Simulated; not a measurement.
What ↑↓ start, q = (0, 0, 1/2), 4 atoms does to CoO

The reference is CoO in the zinc blende structure (space group F-43m, No. 216; a = 4.5646 Å; ferromagnetic).

Modification: the moments start antiparallel in the pattern ↑↓ in a 4-atom cell (cell doubled with q = (0, 0, 1/2) in the reciprocal basis of the base), and the cell is relaxed again.

Level of theory: PBEsol+U (U_eff on d states: Co 3.32 eV) (plane waves to 420 eV, PAW, no spin-orbit coupling). Γ-centred 12×12×12 mesh, Fermi–Dirac width 0.05 eV.

The volume per atom decreases by 0.26 Å³ to 11.63 Å³ and the space group (of the atoms, moments ignored) changes from F-43m (No. 216) to R3m (No. 160). The shortest interatomic distance drops by 0.050 Å (1.977 Å → 1.926 Å) and the energy falls by 53 meV/atom. The band gap rises by 0.56 eV to 0.85 eV and the gap character (in this cell's own zone, which can be folded) goes from direct at Γ to indirect, T → Γ. The magnetic state goes from ferromagnetic to antiferromagnetic (moments cancel) and the largest site moment decreases by 0.11 μB (2.45 μB → 2.34 μB).

Site moments (μB): Co 2.34, Co -2.34, O 0.10, O -0.10.

The magnetic state is the one reached from the starting moments; lower states were not searched for. No start with displaced atoms was tried for the antiferromagnetic cell, so its stability is untested. The base started in R3m and relaxed to F-43m at this level. A zero or small gap at this level can be the functional's error rather than a property of the material. k-point labels follow each cell's own Brillouin zone.

The program is a first-principles code.
